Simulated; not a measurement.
Consider a periodic stack without vacuum, hcp Mg (0 0 1) on 3C silicon carbide (1 1 1) (film strained to the substrate, faces as cut): substrate slab C6Si6, film Mg4, surface cells [[0, -1], [1, -1]] and [[0, -1], [1, 0]], film strained by -3.2 and -3.2 %, faces C/Si and Mg/Mg as cut (the outermost C and Si atoms each keep only one bond within the substrate, where the usual (1 1 1) cut leaves them three). Its start:

```
CELL_PARAMETERS angstrom
      3.09713     0.00000    -0.02655
      1.54856     2.68219    -0.00316
     -1.13257    -1.01732    25.94133
ATOMIC_POSITIONS crystal
  C  0.88166 0.56510 0.02630
  C  0.24267 0.93060 0.12408
  C  0.59643 0.29729 0.22078
  C  0.95420 0.66474 0.31797
  C  0.31154 0.03359 0.41570
  C  0.66262 0.40434 0.51175
  Si 0.90192 0.58757 0.09603
  Si 0.25635 0.95524 0.19568
  Si 0.61439 0.32288 0.29338
  Si 0.97210 0.69146 0.39088
  Si 0.32359 0.06257 0.48802
  Si 0.66456 0.43597 0.58192
  Mg 0.99028 0.81289 0.66866
  Mg 0.27203 0.21843 0.77257
  Mg 0.99415 0.90293 0.87385
  Mg 0.53636 0.21856 0.98583
```

The start was prepared with a machine-learned potential, and the result is one local minimum, with the in-plane cell held and forces under 0.04 eV/Å; the film can end far from its bulk form.

Calculation: PBE (plane waves to 420 eV, PAW). Spin–orbit coupling is left out; the runs are not spin-polarised; PBE gaps are too small against experiment. Its k-point mesh 12×12×1, Fermi–Dirac width 0.05 eV.

Task: Predict the relaxed interface.

Result: 
| Quantity | Result |
|---|---|
| interface area | 8.3 Å² |
| period | 25.97 Å |
| gaps between the outermost planes at the two interfaces | 2.15 and 1.22 Å |
| C–Mg contacts across the interfaces within 1.22 times the sum of covalent radii | 3, mean 2.16 Å |
| Mg–Si contacts across the interfaces within 1.22 times the sum of covalent radii | 3, mean 2.80 Å |
| estimate of the barrier | withheld, since the two interfaces are unlike |
| slope of the mean potential energy in the substrate | -7.2 MV/cm × e |
